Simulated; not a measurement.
The reference is CaO in the rock salt structure (space group Fm-3m, No. 225; a = 4.831 Å). Axes: x, y, z lie along the cube axes.

Calculations: unnamed code, PBE, PAW, cutoff 420 eV, without spin-orbit coupling.

Strains are applied to the cell and any free atomic positions relax.

One change was made to it. Results:

| quantity | base | after |
|---|---|---|
| energy relative to the base (free energy F) | 0 meV/atom | +0.1 meV/atom |
| smallest direct gap | 4.03 eV | 4.02 eV |

Task: What was done to the base?
A. tensor shear ε_xy = +1.43 %
B. tensor shear ε_xy = +1.14 %
C. tensor shear ε_xy = +2.00 %
D. tensor shear ε_xy = +1.71 %
E. tensor shear ε_xy = +0.29 %

Result: E, tensor shear ε_xy = +0.29 %. For comparison, the energy relative to the base in the other runs: tensor shear ε_xy = +2.00 % gives +5.3 meV/atom; tensor shear ε_xy = +1.43 % gives +2.7 meV/atom; tensor shear ε_xy = +1.14 % gives +1.7 meV/atom; tensor shear ε_xy = +1.71 % gives +3.9 meV/atom.

Stability against distortions was not tested.
